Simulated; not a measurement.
# Carrier properties of CuI under load (space group P4/nmm)

Given:

```yaml
crystal:
  lattice:
    - [3.75882, 0.00000, 0.00000]
    - [0.00000, 3.75882, 0.00000]
    - [0.00000, 0.00000, 5.54182]
  atoms:
    - { symbol: Cu, position: [0.50000, 0.50000, 0.00000] }
    - { symbol: Cu, position: [0.00000, 0.00000, 0.00000] }
    - { symbol: I, position: [0.50000, 0.00000, 0.30791] }
    - { symbol: I, position: [0.00000, 0.50000, 0.69209] }
```

All values below come from PBEsol+D3BJ with spin-orbit coupling, rigid bands (plane waves, PAW). Condition of this run: hydrostatic pressure 10 GPa (the target of the relaxation). Geometry: cell and atoms relaxed with PBEsol+d3bj, then loaded as said.

- band gap = 1.07 eV
- electron conductivity mass (300 K, dilute) = 0.66 mₑ
- hole conductivity mass (300 K, dilute) = 0.22 (x), 0.22 (y), 0.33 (z) mₑ
- effective density of states N_c (300 K) = 4.3e19 cm⁻³
- effective density of states N_v (300 K) = 2.9e18 cm⁻³
- density-of-states mass, electrons = 1.43 mₑ
- density-of-states mass, holes = 0.24 mₑ
- Seebeck coefficient, n-type 1e19 cm⁻³, 300 K = -356 μV/K
- Seebeck coefficient, p-type 1e19 cm⁻³, 300 K = 134 μV/K

Rigid bands; masses and Seebeck coefficients take one relaxation time τ for all states and one kind of carrier; polarons and phonon drag are left out. Geometry: cell and atoms relaxed with PBEsol+D3(BJ).

PBEsol is a semilocal functional, and such functionals usually underestimate band gaps, so the gap above is probably too small.
